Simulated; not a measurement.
Take NiO in the rock salt structure (space group Fm-3m, No. 225; a = 4.217 Å; ferromagnetic) as the base.

(Cell as relaxed with PBE.)

Levels (PAW, earlier PAW set): PBE (420 eV, no spin-orbit coupling); PBEsol (420 eV, scalar-relativistic without spin-orbit coupling).

Each level relaxes its own structure.

```csv
base,PBE,PBEsol
volume per atom,9.38 Å³,8.72 Å³
lattice parameter a,4.217 Å,4.117 Å
band gap,zero,zero
largest site moment,1.46 μB,1.04 μB
```

Perturbation: the non-magnetic state is imposed and the cell is relaxed again.

| quantity | PBE | PBEsol |
|---|---|---|
| volume per atom | 9.00 Å³ | 8.58 Å³ |
| energy relative to the base (σ→0) (to 0.01 eV only: unlike meshes or grids) | +0.06 eV/atom | +0.01 eV/atom |
| band gap | zero | zero |

PBE's volume per atom lies 0.428 Å³ above PBEsol's (5.0 %); PBE's energy relative to the base lies 0.05 eV/atom above PBEsol's; the two agree on the band gap. Neither level is exact; PBEsol is the comparison here, not a measurement.

Other magnetic orders, which the real material may have, were not ruled out. Stability against distortions was not tested. No Hubbard U is applied, and correlation can decide whether such a compound is a metal. Spin-polarised in the final run: PBE base and PBEsol base; the other runs are not. In its common phase, real NiO is an antiferromagnetic insulator at low temperature.
